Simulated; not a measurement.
The reference is Ga₂O₃ in the corundum structure (space group R-3c, No. 167).

```
CELL_PARAMETERS angstrom
      2.52885     1.46003     4.54101
     -2.52885     1.46003     4.54101
      0.00000    -2.92006     4.54101
ATOMIC_POSITIONS crystal
  Ga 0.64416 0.64416 0.64416
  Ga 0.14416 0.14416 0.14416
  Ga 0.35584 0.35584 0.35584
  Ga 0.85584 0.85584 0.85584
  O  0.75000 0.44687 0.05313
  O  0.05313 0.75000 0.44687
  O  0.25000 0.55313 0.94687
  O  0.55313 0.94687 0.25000
  O  0.94687 0.25000 0.55313
  O  0.44687 0.05313 0.75000
```

Cartesian axes are those of the cell as printed.

Computed with an electronic-structure code, PBE, PAW, cutoff 420 eV, no SOC.

Modification: the cell is scaled by 1.0075 in all directions, atoms relaxed at fixed cell.

Question: Predict the stress tensor and what it implies for the stiffness.

Answer: Stress of the strained cell less that of the base (GPa, compression positive):
```
  -4.45    0.00    0.00
   0.00   -4.45    0.00
   0.00    0.00   -3.91
```

Then B = −ΔP/(ΔV/V₀) with ΔV/V₀ = 0.0227 gives secant stiffness values (nonlinear terms included at this strain): B (at held cell shape, above the free-shape value) ≈ 188 GPa.

Stability against distortions was not tested.
